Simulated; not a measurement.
The structure below was relaxed with the program, PBEsol-D3(BJ), PAW, cutoff 420 eV, no spin-orbit coupling, earlier PAW set.

```
CELL_PARAMETERS angstrom
      2.98966     0.00000     0.00000
     -1.49483     2.58912     0.00000
      0.00000     0.00000    11.45466
ATOMIC_POSITIONS crystal
  Ti 0.00000 0.00000 0.25767
  Ti 0.00000 0.00000 0.74233
  S  0.33333 0.66667 0.39367
  Ru 0.33333 0.66667 0.91146
  S  0.66667 0.33333 0.60633
  Ru 0.66667 0.33333 0.08854
```

Problem. Find the space group and the Wyckoff positions.

Solution. Space group P-3m1 (No. 164); a = 2.990 Å, b = 2.990 Å, c = 11.455 Å, α = 90.00°, β = 90.00°, γ = 120.00°

```csv
atom,site,symmetry,x,y,z
Ti,2c,3m.,0.0000,0.0000,0.2577
S,2d,3m.,0.3333,0.6667,0.3937
Ru,2d,3m.,0.6667,0.3333,0.0885
```

Problem. Describe the coordination.

Solution. The crystal has 6 atoms in its conventional cell. Lattice parameters: a = 2.9897 Å, b = 2.9897 Å, c = 11.4547 Å, α = 90.00°, β = 90.00°, γ = 120.00°. Ti sees 3 S at 2.325 Å (trigonal pyramidal). S sees 3 Ti at 2.325 Å (trigonal pyramidal). Ru is surrounded by no neighbour by this rule. (Neighbours: up to the widest gap in distance over summed covalent radii, below 1.35, at either atom; cation-cation and far metal-metal contacts left out.)

These are small ordered cells, not random alloys; other orderings at the same x differ. Whether these cells are dynamically stable was not tested. The final runs are not spin-polarised. The cell was made from TiS2 by this change: x(Ru) = 0.5, 6 atoms, P-3m1. Under x(Ru) = 0.5, 6 atoms, P-3m1 the cell changed shape so far that it is another structure.
